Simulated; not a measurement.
The reference is TiB2 (space group P6/mmm, No. 191).

```yaml
crystal:
  lattice:
    - [3.01738, 0.00000, 0.00000]
    - [-1.50869, 2.61313, 0.00000]
    - [0.00000, 0.00000, 3.18507]
  atoms:
    - { symbol: Ti, position: [0.00000, 0.00000, 0.00000] }
    - { symbol: B, position: [0.33333, 0.66667, 0.50000] }
    - { symbol: B, position: [0.66667, 0.33333, 0.50000] }
```

Cartesian axes are those of the cell as printed.

The values are results of PBEsol, PAW, 420 eV (no SOC), not measurements.

One change was made to it. Results:

| quantity | base | after |
|---|---|---|
| energy relative to the base (free energy F) | 0 meV/atom | +15 meV/atom |
| largest internal atomic displacement | – | 0.004 Å |
| pressure | 0.0 GPa | 8.7 GPa |
| space group | P6/mmm (No. 191) | Cmmm (No. 65) |
| volume per atom | 8.37 Å³ | 8.14 Å³ |

Which change produced these results?
A) biaxial strain +2.59 %, plane normal [001]
B) 1 GPa uniaxial tension along z
C) strain tensor (xx, yy, zz, yz, xz, xy) = (+2.08, −2.21, −1.47, +0.24, −1.03, −0.05) %
D) uniaxial strain ε_yy = −2.79 %
E) strain tensor (xx, yy, zz, yz, xz, xy) = (+2.60, −0.24, −0.92, −0.17, −0.07, −0.09) %

D, uniaxial strain ε_yy = −2.79 %. For comparison, the energy relative to the base in the other runs: strain tensor (xx, yy, zz, yz, xz, xy) = (+2.08, −2.21, −1.47, +0.24, −1.03, −0.05) % gives +21 meV/atom; strain tensor (xx, yy, zz, yz, xz, xy) = (+2.60, −0.24, −0.92, −0.17, −0.07, −0.09) % gives +11 meV/atom; 1 GPa uniaxial tension along z gives +0.1 meV/atom.

For a metal this mesh is rough: anisotropic stresses are uncertain by several tenths of a GPa, and small strain energies follow. Only the symmetry that the load breaks is released, and stability is untested. Run without spin polarisation: TiB2.
